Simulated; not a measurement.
Input:

Host crystal: beta Ga2O3, with a band gap (PBE, scalar-relativistic without spin-orbit coupling).

End structure of H2 on the 1x1 (100) surface of beta Ga2O3 (cut with top plane Ga + 2 O), one in a 2x1 cell, started at the site 'top Ga':

```
CELL_PARAMETERS angstrom
      6.16684     0.00000     0.00000
      0.00000     5.87726     0.00000
      0.00000     0.00000    29.50000
ATOMIC_POSITIONS crystal
  O  0.25000 0.71473 0.32740
  O  0.75000 0.71473 0.32740
  O  0.25000 0.28361 0.32800
  O  0.75000 0.28361 0.32800
  Ga 0.00000 0.49961 0.33711
  Ga 0.50000 0.49961 0.33711
  Ga 0.25000 0.99844 0.35756
  Ga 0.75000 0.99844 0.35756
  O  0.00000 0.99641 0.39383
  O  0.50000 0.99641 0.39383
  O  0.00000 0.50340 0.40229
  O  0.50000 0.50340 0.40229
  Ga 0.25000 0.49755 0.43713
  Ga 0.75000 0.49755 0.43713
  Ga 0.00000 0.01015 0.46104
  Ga 0.50000 0.01015 0.46104
  O  0.25000 0.21809 0.46594
  O  0.75000 0.21809 0.46594
  O  0.25000 0.77578 0.46860
  O  0.75000 0.77578 0.46860
  O  0.00016 0.97538 0.53061
  O  0.49984 0.97538 0.53061
  O  0.00017 0.53363 0.53251
  O  0.49983 0.53363 0.53251
  Ga 0.25000 0.74112 0.53783
  Ga 0.75000 0.74096 0.53781
  Ga 0.00049 0.25478 0.56117
  Ga 0.49951 0.25478 0.56117
  O  0.25000 0.24915 0.59602
  O  0.75000 0.24909 0.59565
  O  0.25000 0.75525 0.60447
  O  0.75000 0.75521 0.60438
  Ga 0.99987 0.75345 0.64042
  Ga 0.50013 0.75345 0.64042
  Ga 0.25000 0.25240 0.66104
  Ga 0.75000 0.25240 0.66038
  O  0.99946 0.46832 0.66979
  O  0.50054 0.46832 0.66979
  O  0.99945 0.03726 0.67034
  O  0.50055 0.03726 0.67034
  H  0.18890 0.25468 0.75318
  H  0.31110 0.25468 0.75318
```

Slab: 42 atoms, 10.2 Å thick at the start under the adsorbate (thin: gaps and levels are the slab's own); k 3x4x1, smearing 0.01 eV, dipole-corrected; 20 atoms held, the rest relaxed; held to the start's symmetry, so lower structures may exist; no spin, no spin-orbit, no U. At the end no host atom lies within bonding distance. In D3-corrected PBE it is, or lies within 0.03 eV of, the lowest of the starts that converged.

A negative adsorption energy means that the adsorbate is more stable on the surface than in its reference.

Estimate the change of the step from the bottom to the top vacuum level, against the clean slab that the program with PBE with D3(BJ) dispersion returns for this input.

-0.21 eV

What adsorption energy against H2(g) does PBE with D3(BJ) dispersion give?

-0.088 eV
